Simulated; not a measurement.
For CsGeI3 (R3m, No. 160; start COD 4123710), PBE (plane waves, PAW) gives:

equilibrium lattice constant a: 8.516 Å
lattice parameter c: 10.963 Å
bulk modulus B0: 7.6 GPa

What does r²SCAN (plane waves, PAW) give for the same quantities?


- lattice constant a: 8.450 Å (drops by 0.8 %)
- lattice parameter c: 10.841 Å (drops by 1.1 %)
- bulk modulus: 9.9 GPa (goes up by 30 %)

Changes are worked out from the printed values.

Unless a cell is named, each level is at its own relaxed cell (PBE 45.90, r²SCAN 44.69 Å³/atom).

Caveats: the bulk modulus is −V dP/dV from two relaxed cells at ±2 % in volume (PBE, r²SCAN); the relaxation could not lower the start's symmetry, so the cell can be a saddle point above a distorted one (PBE, r²SCAN). The program's density-functional and Hartree–Fock values are scalar-relativistic unless marked +SOC, with PAW data made under PBE.
